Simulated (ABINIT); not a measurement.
```
CELL_PARAMETERS angstrom
      4.47421     2.58319     3.69487
     -4.47421     2.58319     3.69487
      0.00000    -5.16637     3.69487
ATOMIC_POSITIONS crystal
  Y  0.00000 0.00000 0.00000
  Mo 0.58008 0.43989 0.77335
  Mo 0.41992 0.56011 0.22665
  Mo 0.77335 0.58008 0.43989
  Mo 0.22665 0.41992 0.56011
  Mo 0.43989 0.77335 0.58008
  Mo 0.56011 0.22665 0.41992
  S  0.76163 0.76163 0.76163
  S  0.23837 0.23837 0.23837
  S  0.63065 0.87304 0.24928
  S  0.36935 0.12696 0.75072
  S  0.24928 0.63065 0.87304
  S  0.75072 0.36935 0.12696
  S  0.87304 0.24928 0.63065
  S  0.12696 0.75072 0.36935
```

Level of theory: LDA (PW92), norm-conserving pseudopotentials (PseudoDojo nc-sr-04 LDA standard) (plane waves; ABINIT).

The set-up and first iterations of an ABINIT log for YMo₆S₈ (R-3, 15 atoms in the cell):

```
 DATASET    1 : space group R-3 (#148); Bravais hR (rhombohedral)

 DATASET    2 : space group R-3 (#148); Bravais hR (rhombohedral)

 -outvars: echo values of preprocessed input variables --------
            acell      1.2002885078E+01  1.2002885078E+01  1.2002885078E+01 Bohr
             ecut      4.00000000E+01 Hartree
           enunit           2
           getden1          0
           getden2          1
             iscf1          7
             iscf2         -2
              ixc       -1012
           jdtset        1    2
           kptopt1          1
           kptopt2         -2
         kptrlatt        1    0    0      0    1    0      0    0    1
          kptrlen1     1.20028851E+01
          kptrlen2     3.00000000E+01
            natom          15
            nband1         89
            nband2         93
           nbdbuf1          0
           nbdbuf2          2
           ndtset           2
           ndivsm1          0
   [... lines left out ...]
                       7.5071999891E-01  3.6935000057E-01  1.2696300163E-01
                       8.7303699837E-01  2.4928000109E-01  6.3064999943E-01
                       1.2696300163E-01  7.5071999891E-01  3.6935000057E-01
            znucl       39.00000   42.00000   16.00000

== DATASET  1 ==================================================================

 Real(R)+Recip(G) space primitive vectors, cartesian coordinates (Bohr,Bohr^-1):
 R(1)=  8.4550336  4.8815159  6.9822962  G(1)=  0.0591364  0.0341424  0.0477398
 R(2)= -8.4550336  4.8815159  6.9822962  G(2)= -0.0591364  0.0341424  0.0477398
 R(3)=  0.0000000 -9.7630318  6.9822962  G(3)=  0.0000000 -0.0682848  0.0477398
 Unit cell volume ucvol=  1.7290978E+03 bohr^3
 Angles (23,13,12)=  8.95648905E+01  8.95648905E+01  8.95648905E+01 degrees

 getcut: wavevector=  0.0000  0.0000  0.0000  ngfft=  72  72  72
         ecut(hartree)=     40.000   => boxcut(ratio)=   2.10706

12 -1012 2 -1 1724                            pspcod,pspxc,lmax,lloc,mmax
     nproj     2     2     2

12 -1012 2 -1 1602                            pspcod,pspxc,lmax,lloc,mmax
     nproj     2     2     2

12 -1012 2 -1 1132                            pspcod,pspxc,lmax,lloc,mmax
     nproj     2     2     2

   2.61549748E+04                                ecore*ucvol(ha*bohr**3)

_setup2: Arith. and geom. avg. npw (full set) are   20845.000   20845.000
--- !BeginCycle
solver: {iscf: 7, nstep: 100, nline: 4, wfoptalg: 0, }
tolerances: {tolvrs: 1.00E-12, }
...

     iter   Etot(hartree)      deltaE(h)  residm     vres2
 ETOT  1  -551.26707715459    -5.513E+02 6.053E-02 2.207E+03
 ETOT  2  -551.35137584641    -8.430E-02 1.473E-02 8.677E+03
 ETOT  3  -552.07811811886    -7.267E-01 5.760E-03 8.535E+01
 ETOT  4  -552.08414544246    -6.027E-03 4.273E-03 1.712E+01
 ETOT  5  -552.08503176436    -8.863E-04 1.233E-03 3.049E-01
 ETOT  6  -552.08506326723    -3.150E-05 1.181E-03 1.344E-02
 ETOT  7  -552.08506535112    -2.084E-06 3.742E-04 4.222E-04
 ETOT  8  -552.08506546326    -1.121E-07 4.310E-04 2.553E-04
 ETOT  9  -552.08506549074    -2.748E-08 2.232E-04 9.058E-06
```

Task: How does the run end?

Result: The first stage, the self-consistent run, converges. The second, the band structure at fixed density, doesn't: its wavefunctions are still above their tolerance at one k-point after 100 iterations. The run so gives no converged band structure, although the log closes with "Calculation completed." The log goes on:

```
 ETOT 10  -552.08506549272    -1.984E-09 2.449E-04 1.337E-07
 ETOT 11  -552.08506549282    -1.024E-10 1.243E-04 2.621E-07
 ETOT 12  -552.08506549289    -7.014E-11 1.316E-04 1.231E-09
 ETOT 13  -552.08506549288     1.364E-11 6.658E-05 3.304E-11
 ETOT 14  -552.08506549290    -1.796E-11 7.411E-05 1.415E-10
 ETOT 15  -552.08506549290    -2.387E-12 3.565E-05 2.691E-12
 ETOT 16  -552.08506549289     1.216E-11 4.987E-05 7.135E-13
 At SCF step   16       vres2   =  7.14E-13 < tolvrs=  1.00E-12 =>converged.

 Cartesian components of stress tensor (hartree/bohr^3)
  sigma(1 1)= -1.09101855E-04  sigma(3 2)=  0.00000000E+00
  sigma(2 2)= -1.09101854E-04  sigma(3 1)=  0.00000000E+00
  sigma(3 3)= -1.63839812E-04  sigma(2 1)=  0.00000000E+00

 ----iterations are completed or convergence reached----

 reduced coordinates (array xred) for   15 atoms
       0.000000000000      0.000000000000      0.000000000000
       0.580079999643      0.439887000255      0.773349998801
       0.419920000357      0.560112999745      0.226650001199
       0.773349998801      0.580079999643      0.439887000255
       0.226650001199      0.419920000357      0.560112999745
       0.439887000255      0.773349998801      0.580079999643
       0.560112999745      0.226650001199      0.419920000357
       0.761631998842      0.761631998842      0.761631998842
   [... lines left out ...]
 Fermi (or HOMO) energy (hartree) =   0.37376   Average Vxc (hartree)=  -0.43226
 Fermi (or HOMO) energy (eV) =  10.17042   Average Vxc (eV)= -11.76252
total_energy        : -5.52085065492887E+02
-Cartesian components of stress tensor (GPa)         [Pressure=  3.7467E+00 GPa]
 Unit cell volume ucvol=  1.7290978E+03 bohr^3
 scprqt:  WARNING -
   [... lines left out ...]
       0.761631998842      0.761631998842      0.761631998842
       0.238368001158      0.238368001158      0.238368001158
       0.630649999426      0.873036998370      0.249280001085
       0.369350000574      0.126963001630      0.750719998915
       0.249280001085      0.630649999426      0.873036998370
       0.750719998915      0.369350000574      0.126963001630
       0.873036998370      0.249280001085      0.630649999426
       0.126963001630      0.750719998915      0.369350000574

 Calculation completed.
```

The starting cell comes from a database of computed structures (which also holds hypothetical and non-ambient phases and stackings), without a prior relaxation at this level. Its lattice was rescaled by a random factor within 2.5 % of one.

The run was DFT, LDA (PW92), plane waves, norm-conserving pseudopotentials (PseudoDojo nc-sr-04 LDA standard). The density was computed at the Γ point alone, which is too coarse for a metal like this one, so the energy, Fermi level and stress in the log aren't converged with the k-mesh. Main settings of its input:

| setting | value |
|---|---|
| pseudos | [Y.upf, Mo.upf, S.upf] |
| ecut | 80 Ry |
| occopt | 3 |
| tsmear | 0.00367493 Ha |
| ngkpt | 1 1 1 |
| nshiftk | 1 |
| shiftk | 0 0 0 |
| potentials | PseudoDojo nc-sr-04 LDA standard |
| nband | 89 |
| kptopt | 1 |
| nstep | 100 |
| tolvrs1 | 1e-12 |
